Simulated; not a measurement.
Consider AlAs in the zinc blende structure (space group F-43m, No. 216; a = 5.675 Å).

Modification: Ga replaces 66.7 % of the Al, ordered in a cell of 6 atoms (starting symmetry Imm2) and fully relaxed.

The other end (x = 1) is GaAs in the zinc blende structure (space group F-43m, No. 216): 22.65 Å³/atom, gap 0.42 eV.

Levels (PAW): PBEsol (420 eV, no SOC); HSE06 (420 eV, scalar-relativistic without spin-orbit coupling).

The geometry is relaxed with PBEsol.

```
Property           Value
---------------  -------
PBEsol band gap  0.89 eV
```

Question: How does going to HSE06 change the band gap?

Answer: The band gap goes up by 0.96 eV to 1.85 eV.

Single points use the geometry relaxed with PBEsol. These are small ordered cells, not random alloys; other orderings at the same x differ. No phonon test of stability was made.
